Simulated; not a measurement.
The reference is GaP in the zinc blende structure (space group F-43m, No. 216; a = 5.438 Å).

The other end (x = 1) is AsP in the zinc blende structure (space group F-43m, No. 216; a hypothetical phase, not in the database extracts checked): 23.89 Å³/atom, gap zero; this end may not be an ambient phase.

Method: PBEsol, PAW, 420 eV (without spin-orbit coupling).

As replaces a fraction x of Ga (a hypothetical substitution: in real Ga–As–P alloys As takes the P site); each row is one arrangement (x, atoms in the cell, starting space group or random), fully relaxed.

One change was made to it. Results:

The band gap becomes zero (base: 1.45 eV); the shortest interatomic distance rises by 0.011 Å (2.355 Å → 2.366 Å).

Task: Which of these changes matches the shifts?
A) x(As) = 0.5, 4 atoms, P-4m2
B) x(As) = 0.25, 8 atoms, Amm2
C) x(As) = 0.25, 8 atoms, Pmm2
D) x(As) = 0.5, 4 atoms, R3m

Result: A, x(As) = 0.5, 4 atoms, P-4m2. For comparison, the shortest interatomic distance in the other runs: x(As) = 0.25, 8 atoms, Pmm2 gives 2.335 Å; x(As) = 0.5, 4 atoms, R3m gives 2.332 Å; x(As) = 0.25, 8 atoms, Amm2 gives 2.312 Å.

Each cell is one ordered arrangement of few atoms, which overstates ordering effects compared with a random alloy. Whether these cells are dynamically stable was not tested. All final runs are without spin polarisation. Under x(As) = 0.25, 8 atoms, Amm2, x(As) = 0.5, 4 atoms, P-4m2 and x(As) = 0.5, 4 atoms, R3m the cell changed shape so far that it is another structure. The zero or small gap of Ga3AsP4 can change with the level of theory.
